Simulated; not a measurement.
# Point defect H interstitial in zinc-blende InAs

These are PBE, PAW (plane waves to 420 eV) values and carry that method's errors. Cell and caveats: 64-site cell; 2×2×2 shifted k-points; start: void with 4In nearest; no spin–orbit coupling; the functional closes the host's gap at Γ, which this mesh leaves out, so the host looks gapped here and the moment may hang on the mesh; energies good to tenths of an eV.

Neighbours after relaxation, in Å: of the H atom: In 2.15, In 2.25, As 2.30.

The name describes the start; the neighbours show where the atoms ended.

```
charge  moment (μB)  largest move off a lattice site (Å)
------  -----------  -----------------------------------
0               1.0                                 0.11
```

Not the lowest form: the same atoms on another site or from another start ended lower, by 0.65 eV at charge 0.
